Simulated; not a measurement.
Consider Cu₃N (space group Pm-3m, No. 221; a = 3.721 Å). Axes: x, y, z lie along the cube axes.

Structures relaxed with the program, LDA, PAW, cutoff 420 eV, no spin-orbit coupling.

Base:

Simulated powder pattern, Cu Kα1, λ = 1.54056 Å (kinematic, ideal powder, no thermal factors, no anomalous dispersion; the 8 strongest lines at most, above 2 %, up to 2θ = 90°):

```tsv
2θ (°)	I/Imax (%)	hkl
23.90	64	(100)
34.05	22	(110)
42.02	100	(111)
48.92	60	(200)
55.15	22	(210)
71.68	34	(220)
76.79	9.0	(221)
86.72	32	(311)
```

After one change:

Simulated powder pattern, Cu Kα1, λ = 1.54056 Å (kinematic, ideal powder, no thermal factors, no anomalous dispersion; the 8 strongest lines at most, above 2 %, up to 2θ = 90°):

| 2θ (°) | I/Imax (%) |
|---|---|
| 23.85 | 83 |
| 33.53 | 15 |
| 41.56 | 100 |
| 43.06 | 30 |
| 48.82 | 78 |
| 70.46 | 23 |
| 72.59 | 21 |
| 86.27 | 21 |

Task: What was done to the base?
A. biaxial strain +0.50 %, plane normal [111], relaxed out of plane
B. biaxial strain +2.00 %, plane normal [111], relaxed out of plane
C. biaxial strain +1.50 %, plane normal [111], relaxed out of plane
D. biaxial strain +2.50 %, plane normal [111], relaxed out of plane

Result: C, biaxial strain +1.50 %, plane normal [111], relaxed out of plane. Its volume per atom is 12.96 Å³ against 12.88 Å³, and its space group is R-3m (No. 166).

No phonon test of stability was made. All final runs are without spin polarisation.
